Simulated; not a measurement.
# Br on Cu(111)

Model: Cu(111), 3x3 cell, 3 layers, lowest layer fixed; cell 7.6 x 7.6 Å at 60°; about 4 Å thick over the host's atoms, 9 atoms held. These are PBE-D3(BJ) (plane waves to 420 eV, PAW) values and carry that method's errors. Sampling: 4x4x1 k points. The slab states were run without spin polarisation. No spin-orbit coupling. No Hubbard U. A thicker slab, a larger cell or a denser mesh can move such energies by a tenth of an eV or more. Barriers come from a climbing-image nudged elastic band between relaxed ends, or a saddle search from its top (force threshold 0.05 eV/Å), without zero-point or thermal terms. The saddle order is not shown. The ends were relaxed from one prepared geometry each.

1. Br adatom hops from its lowest site to the site near above Cu: no image lies above the higher end (the band was stopped at a force of 0.3 eV/Å, and the end, with Br right on top of a Cu atom, was not tested for being a minimum: symmetry can hold Br there on a hilltop); energy of the end against the start +0.36 eV.
2. Br adatom hops by one surface period along a (2.5 Å): the path is no single step: it dips on the way, to +0.01 eV against the start (images of the band, not relaxed states; only the highest image climbs, so other tops are lower bounds), and its highest point lies 0.07 eV over the start, 0.07 eV over the lowest state before it and 0.07 eV over the lowest state after it; reaction energy between the relaxed ends 0.00 eV.

A negative sign marks an exothermic change. Adsorption energies are against the free molecule and the surface state that the step starts from.
